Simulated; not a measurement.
Structure of molten W20Si10N20 (periodic cell): The frame is taken from the liquid, at a set temperature of 3300 K (mean kinetic temperature of the stretch 3141 K), run with the CHGNet potential and a short-range wall. N atoms were pushed apart under 1.9 Å during the dynamics, to hinder bonds among them. The volume is set by the preparation, not predicted. It is a model cell: composition and starting density were chosen by hand, and all elements were melted together. Formal charges leave 100 electrons over. Levels lie close to the Fermi energy in this frame, and no moments were tried. The stretch lasted under a few ps.

```xyz
50
Lattice="8.6498 0.0000 0.0000 0.0000 8.6498 0.0000 0.0000 0.0000 8.6498" Properties=species:S:1:pos:R:3 pbc="T T T"
W      0.0231     8.5923     4.8753
W      0.0340     6.5247     8.5619
W      4.2719     4.8600     4.4269
W      4.8186     2.1307     2.3872
W      4.3938     5.6194     7.3970
W      2.4878     8.1730     0.9506
W      2.1820     5.4418     5.8228
W      1.7481     4.5974     2.8935
W      6.3261     3.6206     8.1351
W      5.4505     7.8922     0.7978
W      6.2723     0.9585     7.3397
W      4.2857     2.7761     6.9160
W      0.4479     3.6719     0.0923
W      3.7180     7.8748     6.4070
W      7.0570     6.1898     6.1903
W      6.8784     1.7159     1.4646
W      6.2384     8.4754     3.5628
W      2.9000     7.0496     3.9958
W      5.1362     5.1098     1.4981
W      0.3808     0.5152     7.9369
Si     7.0836     3.2533     5.6836
Si     7.5841     5.0797     1.7976
Si     6.8268     3.8551     3.6287
Si     1.5870     2.5712     6.3229
Si     2.4064     5.9520     0.2333
Si     2.1399     2.3440     3.5858
Si     0.6272     1.2473     1.6858
Si     3.7359     0.5908     4.2135
Si     3.4179     1.8200     0.5477
Si     0.6041     6.7877     2.4110
N      1.8613     2.7407     8.3488
N      8.5395     7.4300     6.9189
N      2.1971     8.5727     7.6022
N      4.2755     4.2584     8.5726
N      5.3379     7.4136     7.4811
N      5.5982     7.0777     2.4963
N      7.4605     5.2348     4.7370
N      7.1676     8.6021     0.4623
N      4.6771     1.0464     5.9455
N      2.8666     2.7505     2.1133
N      5.1901     6.6400     5.3883
N      1.3114     1.3270     4.8547
N      2.9225     3.4043     5.2374
N      5.5465     4.0529     6.2336
N      1.4848     7.2073     5.1107
N      6.9429     1.3479     5.2600
N      7.7583     2.2811     7.8315
N      0.0783     3.0652     1.8763
N      3.2696     5.7259     2.4130
N      7.7029     4.9521     7.5835
```

All values below come from PBE, scalar-relativistic without spin-orbit coupling (plane waves to 420 eV, PAW). Sampling: one k-point at (1/4, 1/4, 1/4); Fermi-Dirac width 0.1 eV; no spin polarisation. One k-point is coarse where levels lie close to the Fermi energy, as here: forces can move by some tenths of an eV/Å on a denser mesh.

Q: What static pressure (without the ions' kinetic part) does the frame have on this sampling and cutoff?

A: 7.32 GPa

Q: What forces act on the atoms?

A: 
```csv
atom,Fx,Fy,Fz
W1,-1.08,-0.38,1.72
W2,0.08,-2.45,2.60
W3,1.20,-0.67,-0.51
W4,-1.29,0.01,4.42
W5,1.16,2.41,-3.14
W6,-0.75,1.88,0.74
W7,-1.66,-0.82,1.09
W8,-0.98,-0.15,-2.03
W9,-0.51,1.32,3.19
W10,-2.76,-0.20,-1.06
W11,-0.45,-0.93,-1.18
W12,-3.57,-2.69,-0.14
W13,-3.91,4.44,-0.61
W14,-1.99,2.89,1.04
W15,-1.71,2.85,-0.08
W16,3.93,0.11,-1.91
W17,-0.25,2.08,0.72
W18,2.23,-0.76,-5.16
W19,0.30,0.81,3.42
W20,-0.44,1.33,-0.33
Si21,1.50,-3.03,0.08
Si22,0.51,0.43,-0.33
Si23,-1.38,1.07,-2.62
Si24,-0.56,-0.07,-1.27
Si25,-1.11,-2.18,-1.11
Si26,0.10,-1.62,2.80
Si27,1.45,-1.12,1.65
Si28,2.30,2.12,0.14
Si29,-1.28,0.40,-1.36
Si30,-0.34,1.86,0.94
N31,5.22,-3.47,-1.82
N32,-1.41,2.01,-2.35
N33,1.50,0.04,-1.33
N34,-0.01,-5.03,2.60
N35,2.32,1.40,1.47
N36,0.55,-2.20,0.86
N37,0.50,-0.79,-0.86
N38,1.25,0.34,-2.13
N39,-2.39,-0.03,0.26
N40,0.24,2.00,-1.46
N41,-0.81,-1.74,-1.72
N42,-0.19,1.68,-0.18
N43,0.05,-0.02,0.34
N44,-0.20,1.04,-1.58
N45,-2.66,-0.08,3.00
N46,1.53,-1.28,0.71
N47,1.75,-1.67,0.51
N48,0.70,-0.58,1.75
N49,1.92,-1.16,0.49
N50,1.38,0.62,-0.26
```
(forces in eV/Å)
